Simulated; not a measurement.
Cost and result by functional for the ionisation potential of the (101) surface of tetragonal SrTiO3 in its 1x1 cell (cut with top plane Ti, bottom plane Ti), relaxed from an ideal cut (the real face may reconstruct), outermost plane spacing 1.04 Å in the ideal cut (one of several cuts of this face), with 1 Ti a cell over the bulk's ratio, in the program (plane waves, PAW). Single points on the PBE structure, on one kind of machine; costs are rough ratios of the slab run's core time (references not counted) to the cheapest single point. r2SCAN's cost holds its higher cutoff (500 against 420 eV). Differences are taken against r2SCAN for comparison alone: no measured value is at hand, so the table doesn't rank accuracy. The ionisation potential is the depth below the vacuum level of the bulk valence edge, lined up by the potential in the slab's middle; the Ti-rich slab itself is metallic, with a PBE work function of 3.39 eV.

Model: 26-atom slab, O15Sr5Ti6, 11.4 Å thick at the start, 5x5x1 mesh, Fermi-Dirac 0.025 eV, dipole correction, all atoms relaxed; symmetry of the start imposed; no spin (no spin-polarised run to compare, though such a face may carry moments), no spin-orbit, no U. The slab shows no gap over 0.04 eV on its mesh. These notes are the PBE run's.

```
functional                     relative cost  ionisation potential (eV)  less r2SCAN (eV)
-----------------------------  -------------  -------------------------  ----------------
LDA                                        1                       6.67             -0.48
PBEsol                                     1                       6.58             -0.58
RPBE                                       1                       6.53             -0.62
r2SCAN                                     2                       7.15              0.00
PBE (the relaxed run's value)              –                       6.60             -0.56
```

The values span 0.62 eV, while the single points' costs differ by a factor of roughly 2. Differences are of unrounded values.

The program is an electronic-structure code.
